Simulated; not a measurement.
This concerns the energy of the reaction as written. Reaction: C (graphite) + Si (diamond) → cell A. The sign is products less reactants.

Cell A: a sheet of composition SiC built on SiC (3C, zinc blende, F-43m) (111), with 1 atoms on that crystal's sites, 2 atoms, hexagonal cell of 3.08 Å (8.2 Å²), symmetry P-6m2 within 0.02 Å, 0.0 Å thick under 16 Å of vacuum, in-plane vectors held at the crystal's; planes from bottom to top: SiC, all atoms in one plane; spin state with PBE: run without spin, k-point mesh 11×11×1.
```
CELL_PARAMETERS angstrom
      3.07505     0.00000     0.00000
      1.53752     2.66307     0.00000
      0.00000     0.00000    16.00000
ATOMIC_POSITIONS crystal
  Si 0.00000 0.00000 0.50000
  C  0.33333 0.33333 0.50000
```

Reference: C (graphite, P6₃/mmc), 4 atoms in the cell, k-point mesh 18×18×6 on the run's own vectors. Conventional cell: a = b = 2.4650 Å, c = 6.7419 Å, α = β = 90.00°, γ = 120.00°.

Reference: Si (diamond, Fd-3m), 2 atoms in the cell, k-point mesh 10×10×10 on the run's own vectors. Conventional cell: a = b = c = 5.421 Å, α = β = γ = 90.00°.

Plane-wave PAW calculations with the program, its default PAW set, cutoff 420 eV, 500 eV for r2SCAN. The structures are at rest with PBE+D3(BJ), within the held lattices; other levels are single points on them. HSE06 runs on coarser k-point meshes, mended by the PBE difference between the two meshes. Some cells are metallic or hold partly filled levels, where a hybrid on a coarse mesh is less sure. Neutral cells; Fermi-Dirac smearing of at most 0.05 eV in the solids, energies taken to zero width. The lattices are those relaxed with PBE+D3(BJ) or held as stated, so at other levels the solids can be strained, which adds to the spread. A dispersion term (D3(BJ), or D4 for r2SCAN) was computed beside these levels and is taken off wherever the name lacks it. Nuclei at rest; no vibrational terms. Cell A has symmetry P-6m2 within 0.02 Å and got no random move, so less symmetric positions, which may lie lower, weren't tried.

Task: Predict the value from r2SCAN.

Result: 0.52 eV, for C (graphite) + Si (diamond) → cell A.

Task: What do the other levels give, and how wide is the spread?

Result: 
```csv
Level,value (eV),less r2SCAN
PBE,0.59,0.07
PBE+D3(BJ),0.81,0.29
r2SCAN+D4,0.62,0.10
HSE06,0.57,0.05
```

The levels shown span 0.29 eV, from r2SCAN (0.52) to PBE+D3(BJ) (0.81).
